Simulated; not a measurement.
Ag in space group P6_3/mmc (No. 194), quasi-harmonic approximation with the program, PBEsol functional, plane-wave PAW. The cell is a database entry relaxed within its symmetry; it need not be the phase found at ambient conditions.

| T (K) | α_a (10⁻⁶/K) | α_c (10⁻⁶/K) | C_P (J/mol/K) | bulk modulus B_T (GPa) | γ |
|---|---|---|---|---|---|
| 50 | 7.9 | 8.6 | 11.7 | 115 | 2.45 |
| 150 | 16.2 | 18.2 | 23.1 | 112 | 2.53 |
| 250 | 18.0 | 20.4 | 25.1 | 108 | 2.55 |
| 350 | 19.1 | (withheld) | 26.1 | 103 | 2.57 |
| 450 | 20.1 | 23.2 | 26.8 | 99.0 | 2.60 |
| 550 | 21.2 | 24.7 | 27.6 | 94.6 | 2.62 |
| 650 | 22.3 | (withheld) | 28.3 | 89.9 | 2.65 |
| 750 | 23.7 | 28.4 | 29.2 | 85.1 | 2.67 |

Problem. Some entries are withheld; supply them.

Solution. 
- 350, α_c (10⁻⁶/K): 21.8
- 650, α_c (10⁻⁶/K): 26.4

Whether this phase is the stable one at each condition was not tested.

The PAW data sets were generated under PBE and serve the other functionals too.
